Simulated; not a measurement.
Starting geometry of a relaxation of a model of amorphous Si$_{24}$O$_{49}$Cu$_{2}$, as a machine-learned potential (CHGNet) left it. It is a model cell: composition and starting density were chosen by hand, and all elements were melted together.

```yaml
crystal:
  lattice:
    - [10.39544, 0.00000, 0.00000]
    - [0.00000, 10.39544, 0.00000]
    - [0.00000, 0.00000, 10.39544]
  atoms:
    - { symbol: Si, position: [0.67319, 0.74251, 0.85658] }
    - { symbol: Si, position: [0.71543, 0.05073, 0.58818] }
    - { symbol: Si, position: [0.41235, 0.87568, 0.92128] }
    - { symbol: Si, position: [0.42528, 0.48414, 0.18942] }
    - { symbol: Si, position: [0.28624, 0.51691, 0.65799] }
    - { symbol: Si, position: [0.92034, 0.34574, 0.98935] }
    - { symbol: Si, position: [0.29921, 0.66348, 0.40337] }
    - { symbol: Si, position: [0.77288, 0.15539, 0.84759] }
    - { symbol: Si, position: [0.99974, 0.67212, 0.40430] }
    - { symbol: Si, position: [0.81885, 0.79190, 0.61291] }
    - { symbol: Si, position: [0.49963, 0.23732, 0.90176] }
    - { symbol: Si, position: [0.69221, 0.38568, 0.18076] }
    - { symbol: Si, position: [0.21033, 0.23904, 0.54532] }
    - { symbol: Si, position: [0.92886, 0.06058, 0.03251] }
    - { symbol: Si, position: [0.07506, 0.56206, 0.85494] }
    - { symbol: Si, position: [0.94395, 0.40687, 0.27373] }
    - { symbol: Si, position: [0.00824, 0.93401, 0.28262] }
    - { symbol: Si, position: [0.40718, 0.08627, 0.69724] }
    - { symbol: Si, position: [0.47380, 0.20383, 0.17553] }
    - { symbol: Si, position: [0.48096, 0.52676, 0.90053] }
    - { symbol: Si, position: [0.95113, 0.16654, 0.45827] }
    - { symbol: Si, position: [0.26476, 0.65337, 0.00572] }
    - { symbol: Si, position: [0.28590, 0.85063, 0.19368] }
    - { symbol: Si, position: [0.94577, 0.82702, 0.86702] }
    - { symbol: O, position: [0.63206, 0.21592, 0.82866] }
    - { symbol: O, position: [0.28665, 0.10589, 0.60016] }
    - { symbol: O, position: [0.79656, 0.15673, 0.50215] }
    - { symbol: O, position: [0.39753, 0.52927, 0.77109] }
    - { symbol: O, position: [0.70092, 0.73305, 0.70141] }
    - { symbol: O, position: [0.24577, 0.25682, 0.39675] }
    - { symbol: O, position: [0.87833, 0.26550, 0.84563] }
    - { symbol: O, position: [0.78902, 0.42660, 0.29427] }
    - { symbol: O, position: [0.32358, 0.74694, 0.89470] }
    - { symbol: O, position: [0.61899, 0.24953, 0.21524] }
    - { symbol: O, position: [0.00100, 0.95572, 0.93661] }
    - { symbol: O, position: [0.04873, 0.71286, 0.89255] }
    - { symbol: O, position: [0.54856, 0.07077, 0.60699] }
    - { symbol: O, position: [0.38184, 0.33550, 0.17501] }
    - { symbol: O, position: [0.05459, 0.21029, 0.57007] }
    - { symbol: O, position: [0.00595, 0.52511, 0.35575] }
    - { symbol: O, position: [0.20910, 0.72657, 0.12998] }
    - { symbol: O, position: [0.26433, 0.36773, 0.61890] }
    - { symbol: O, position: [0.95830, 0.47050, 0.88902] }
    - { symbol: O, position: [0.16522, 0.94727, 0.23534] }
    - { symbol: O, position: [0.77721, 0.05146, 0.72987] }
    - { symbol: O, position: [0.19160, 0.52751, 0.95751] }
    - { symbol: O, position: [0.96683, 0.78451, 0.29786] }
    - { symbol: O, position: [0.34889, 0.60867, 0.54344] }
    - { symbol: O, position: [0.96848, 0.26487, 0.33891] }
    - { symbol: O, position: [0.91863, 0.99636, 0.17442] }
    - { symbol: O, position: [0.37323, 0.90883, 0.07379] }
    - { symbol: O, position: [0.39738, 0.21422, 0.78720] }
    - { symbol: O, position: [0.47380, 0.14854, 0.02681] }
    - { symbol: O, position: [0.61495, 0.60192, 0.89603] }
    - { symbol: O, position: [0.49768, 0.38379, 0.95149] }
    - { symbol: O, position: [0.99518, 0.01918, 0.41385] }
    - { symbol: O, position: [0.15059, 0.69993, 0.43853] }
    - { symbol: O, position: [0.89216, 0.69000, 0.51834] }
    - { symbol: O, position: [0.14574, 0.56403, 0.71262] }
    - { symbol: O, position: [0.33636, 0.55007, 0.29862] }
    - { symbol: O, position: [0.74646, 0.90733, 0.53004] }
    - { symbol: O, position: [0.35492, 0.79529, 0.32663] }
    - { symbol: O, position: [0.98952, 0.41652, 0.12608] }
    - { symbol: O, position: [0.38099, 0.96857, 0.79835] }
    - { symbol: O, position: [0.93072, 0.84370, 0.71099] }
    - { symbol: O, position: [0.99441, 0.20181, 0.03746] }
    - { symbol: O, position: [0.76539, 0.36918, 0.04365] }
    - { symbol: O, position: [0.80710, 0.77942, 0.92775] }
    - { symbol: O, position: [0.42461, 0.08967, 0.26840] }
    - { symbol: O, position: [0.57981, 0.49869, 0.19423] }
    - { symbol: O, position: [0.78002, 0.07060, 0.98027] }
    - { symbol: O, position: [0.56511, 0.84553, 0.90679] }
    - { symbol: O, position: [0.40519, 0.57887, 0.04910] }
    - { symbol: Cu, position: [0.48858, 0.08465, 0.43159] }
    - { symbol: Cu, position: [0.22812, 0.11440, 0.29903] }
```

Method: PBE, scalar-relativistic without spin-orbit coupling (plane waves to 420 eV, PAW). Sampling: the zone centre alone; Fermi-Dirac width 0.02 eV; no spin polarisation. The cell is held.

Cut-offs for bonds: Si-Si 2.60 Å, Si-O 1.96 Å, Si-Cu 2.67 Å, O-O 1.58 Å, O-Cu 2.38 Å, Cu-Cu 2.90 Å. Two cations that share two anions don't count as bonded, nor two that share one unless they lie closer than Si-Si 2.38 Å, Si-Cu 2.60 Å, Cu-Cu 2.82 Å.

Question: What does the relaxation do?

Answer: The energy falls by 3 meV/atom in 25 steps, and the largest force component goes from 1.30 to 0.019 eV/Å. The run converged. Stress components of up to 2.7 GPa stay. Mean coordination at one set of cut-offs (metal atoms count anions alone where O, N, F or Cl are present): Si 4.04 to 4.04, O 2.08 to 2.08, Cu 2.50 to 2.50.

Question: Which 6 atoms move most, and how (Å, apart from the cell's own change and a common shift)?

Answer: 
| atom | dx | dy | dz |
|---|---|---|---|
| O25 | -0.29 | -0.58 | 0.24 |
| O53 | -0.44 | 0.08 | 0.07 |
| O31 | -0.41 | 0.07 | 0.03 |
| O66 | 0.02 | 0.02 | -0.24 |
| Si8 | -0.16 | -0.12 | 0.09 |
| O50 | 0.18 | 0.11 | -0.03 |
